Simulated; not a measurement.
The reference is TiS2 in the CdI2 type structure (space group P-3m1, No. 164; a = 3.298 Å, c = 5.340 Å; layered, stacked along the Cartesian z axis).

All numbers come from PBEsol-D3(BJ) (PAW, spin-orbit coupling left out).

One change was made to it. Results:

| quantity | base | after |
|---|---|---|
| mixing energy (to 0.01 eV only: unlike meshes or grids) (against an end that may be hypothetical) | – | +0.20 eV/atom |
| band gap | zero | zero |
| deviation of the volume from the linear (Vegard-type) interpolation | – | -3.3 % |
| shortest interatomic distance | 238.4 pm | 232.5 pm |

The change: half of the S was replaced by Ru in a hypothetical ordered cell, x(Ru) = 0.5, 6 atoms, P-3m1 (starting space group), fully relaxed. The other end (x = 1), used for the mixing energy and the volume interpolation, is TiRu₂ (space group P-3m1, No. 164; a hypothetical phase): 13.80 Å³/atom, gap zero. For comparison, the deviation of the volume from the linear in the other runs: x(Ru) = 0.5, 6 atoms, C2/m (arrangement B) gives -14.3 %; x(Ru) = 0.5, 6 atoms, C2/m (arrangement A) gives -2.9 %.

Each cell is one ordered arrangement of few atoms, which overstates ordering effects compared with a random alloy. Stability against distortions was not tested. The final runs are not spin-polarised. TiRu2 changed shape or symmetry markedly on relaxing and may have left the parent's structure type. Under x(Ru) = 0.5, 6 atoms, P-3m1 and x(Ru) = 0.5, 6 atoms, C2/m the cell changed shape so far that it is another structure. The program warned that a D3 coordination switch lies within reach, so dispersion energies are less smooth here. A zero or small gap of TiS2 can be the functional's error rather than a property of the material.
